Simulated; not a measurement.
# C_As (zinc-blende BAs host)

Computed with PBE, PAW (plane waves to 420 eV). Cell: 64 sites, 2×2×2; final energies on a 2×2×2 shifted mesh. Site at the start: the As site. Charged cells carry a point-charge image correction with potential alignment at far atoms. Dielectric constants: PBE linear response of the host. Host gap at this level: 1.20 eV. Finite-size and sampling errors can reach tenths of an eV here. The semilocal functional narrows the gap, so deep levels can fall outside it. Spin–orbit coupling is left out. Each state is the lowest found from its start.

```json
[
 {"charge": "+1*", "moment (μB)": "not spin-polarised", "largest move off a lattice site (Å)": "0.36", "image correction with alignment (eV)": "–"},
 {"charge": "0*", "moment (μB)": "quenched", "largest move off a lattice site (Å)": "0.36", "image correction with alignment (eV)": "–"},
 {"charge": "−1", "moment (μB)": "not spin-polarised", "largest move off a lattice site (Å)": "0.35", "image correction with alignment (eV)": "0.44"}
]
```

* At this level the carrier isn't localised at the defect: at charge +1 holes occupy the valence band; at charge 0 holes occupy the valence band. Such a state is shallow or no state of the defect, and this cell gives it no level.

Starting moments that weren't kept: charge 0 began with 1 μB and ended with 0.0.
